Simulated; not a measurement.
Terminations of the (111) surface of fcc Ag, measured from the surface 'clean 1x1'. Atoms come from or go to: Ag: fcc Ag, C: graphite, Ga: alpha gallium, In: tetragonal indium, Mg: hcp Mg, Pd: fcc Pd, Pt: fcc Pt, Si: silicon, Te: trigonal Te, Zn: hcp Zn, Zr: hcp Zr. ΔE is the energy of forming the row's surface from that one (negative: more stable at these reservoirs); the vacuum level's shift is aligned on the shared bottom. No zero-point or thermal terms. These are constructed structures in small cells; real faces may alloy, dewet or reconstruct in larger ones, and not all known structures of the face are among them. Slabs of about 12 Å, Fermi-Dirac smearing of 0.1 eV. Bottom of the slabs: a bare face, its two planes held. Relaxed from the named starts with such symmetry as they have, on meshes of like density; energies extrapolated to zero smearing; spin only where a row says so; no spin-orbit coupling, no U. Brackets mark spin-polarised runs, whose order is one that fits the cell. A dash marks a value that is undefined for that row (no clear gap, or no work function of a gapped slab) or was not read reliably on its mesh.

These are PBE (plane waves to 420 eV, PAW) values and carry that method's errors.

```
surface                                                                               atoms added per 1x1  ΔE per 1x1 (eV)  shift of the vacuum level (eV)  work function (eV)
-----------------------------------------------------------------------------------  --------------------  ---------------  ------------------------------  ------------------
a layer of Ga in place of the third plane                                                    -1 Ag, +1 Ga            -0.02                            0.07                4.50
a layer of Si in place of the third plane                                                    -1 Ag, +1 Si             0.59                            0.04                4.48
a layer of Zn in place of the second plane                                                   -1 Ag, +1 Zn            -0.08                            0.02                4.45
(√3x√3)R30° layer of C, one a cell, on the site that continues the host's stacking               +0.333 C              [?]                            0.91                5.32
(√3x√3)R30° surface alloy, Pd on one Ag site of the top plane                        -0.333 Ag, +0.333 Pd            -0.02                            0.15                4.59
(√3x√3)R30° surface alloy, Ga on one Ag site of the top plane                        -0.333 Ag, +0.333 Ga            -0.08                            0.01                4.42
a pseudomorphic layer of Zr in the other hollow                                                     +1 Zr             0.64                           -0.06                4.35
a pseudomorphic layer of Mg in the other hollow                                                     +1 Mg            -0.10                           -0.44                3.96
a layer of In in place of the third plane                                                    -1 Ag, +1 In              [?]                            0.10                4.56
p(2x2) layer of Te, one a cell, on the site that continues the host's stacking                   +0.25 Te            -0.19                            0.53                4.96
a pseudomorphic layer of Pt in the host's stacking                                                  +1 Pt              [?]                            1.32                5.74
(√3x√3)R30° layer of Ga, one a cell, on the site that continues the host's stacking             +0.333 Ga             0.09                           -0.50                3.95
```

Problem. Fill in the missing entries.

Solution. 
- (√3x√3)R30° layer of C, one a cell, on the site that continues the host's stacking, ΔE per 1x1 (eV): 1.40
- a layer of In in place of the third plane, ΔE per 1x1 (eV): 0.31
- a pseudomorphic layer of Pt in the host's stacking, ΔE per 1x1 (eV): 0.30
